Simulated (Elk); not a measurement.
# Elk on AgCl (Fm-3m, 2 atoms in the cell)

A self-consistent loop that failed, and attempts to fix it. Method: DFT, PBE, all-electron FP-LAPW, Elk's shipped species files, APW+lo basis with extra local orbitals.

Input:

```
tasks
  0

xctype
  20

rgkmax
  7.5

gmaxvr
  16.0

nxlo
  2

lorbcnd
  .true.

lmaxi
  2

swidth
  0.000367493

maxscl
  100

avec
    0.0000000000    5.2439899958    5.2439899958
    5.2439899958    0.0000000000    5.2439899958
    5.2439899958    5.2439899958    0.0000000000

atoms
  2
  'Ag.in'
  1
  0.0000000000  0.0000000000  0.0000000000    0.0 0.0 0.0
  'Cl.in'
  1
  0.5000000000  0.5000000000  0.5000000000    0.0 0.0 0.0

ngridk
  8 8 8
```

Output (repeated stretches shortened):

```
│ Self-consistent loop started │
│ Loop number : 1 │
 total energy                :     -5783.71775038
│ Loop number : 2 │
 total energy                :     -5783.75939232
RMS change in Kohn-Sham potential (target) :   0.3001390623     (  0.1000000000E-05)
Absolute change in total energy (target)   :   0.4164193978E-01 (  0.1000000000E-03)
│ Loop number : 3 │
 total energy                :     -5783.32687909
RMS change in Kohn-Sham potential (target) :   0.2843805765     (  0.1000000000E-05)
Absolute change in total energy (target)   :   0.4221027366     (  0.1000000000E-03)
│ Loop number : 4 │
 total energy                :     -5780.74524801
RMS change in Kohn-Sham potential (target) :   0.1233147500     (  0.1000000000E-05)
   [... lines left out ...]
│ Loop number : 97 │
 total energy                :     -5779.14902552
RMS change in Kohn-Sham potential (target) :   0.3574498652E-02 (  0.1000000000E-05)
Absolute change in total energy (target)   :    1.320836526     (  0.1000000000E-03)
│ Loop number : 98 │
 total energy                :     -5779.12744847
RMS change in Kohn-Sham potential (target) :   0.3046895893E-02 (  0.1000000000E-05)
Absolute change in total energy (target)   :   0.3517861788     (  0.1000000000E-03)
│ Loop number : 99 │
 total energy                :     -5779.24289485
RMS change in Kohn-Sham potential (target) :   0.4835466428E-02 (  0.1000000000E-05)
Absolute change in total energy (target)   :   0.2749983615E-01 (  0.1000000000E-03)
│ Loop number : 100 │
Reached self-consistent loops maximum

Energies :
 Fermi                       :     0.119371939243
 total energy                :     -5779.29416302

Density of states at Fermi energy :   0.2721081106E-06
 (states/Hartree/unit cell)

Estimated indirect band gap :   0.2992569022E-01
 from k-point      5 to k-point      1
Estimated direct band gap   :   0.1140369398
 at k-point      2

Charges :
 core                        :    38.00000000
 valence                     :    26.00000000
 interstitial                :    2.600756678
 muffin-tins (core leakage)
  species :    1 (Ag)
   atom    1                 :    45.77599522     (  0.1353768653E-08)
  species :    2 (Cl)
   atom    1                 :    15.62324810     (  0.1521723555E-04)
 total in muffin-tins        :    61.39924332
 total calculated charge     :    63.99866210
 total charge                :    64.00000000
 error                       :   0.1337901413E-02

│ Self-consistent loop stopped │
```

Q: Which changes of the input, to the SCF settings or the basis, fix it?

A: Of the five changes tried, only one brought convergence: rmtall: default → 1.6 bohr. Others that weren't tried may work too. This sets the muffin-tin radii, so it changes the basis and not the mixing: at the same rgkmax, the plane-wave cutoff also rises, from 3.125 to 4.69 1/bohr.

```
change                                         ending  iterations  energy (eV/atom)  net moment (μB/atom)
--------------------------------------  -------------  ----------  ----------------  --------------------
mixsdb: default → 8                     not converged         100                 –                     –
mixsdb: default → 20                    not converged         100                 –                     –
mixtype: default → 0                    not converged         100                 –                     –
rmtall: default → 1.6 bohr                  converged          14       -78626.4819                     –
swidth: 0.000367493 Ha → 0.00734986 Ha  not converged         100                 –                     –
```

The starting cell has typed, rounded lattice constants, without a prior relaxation at this level.
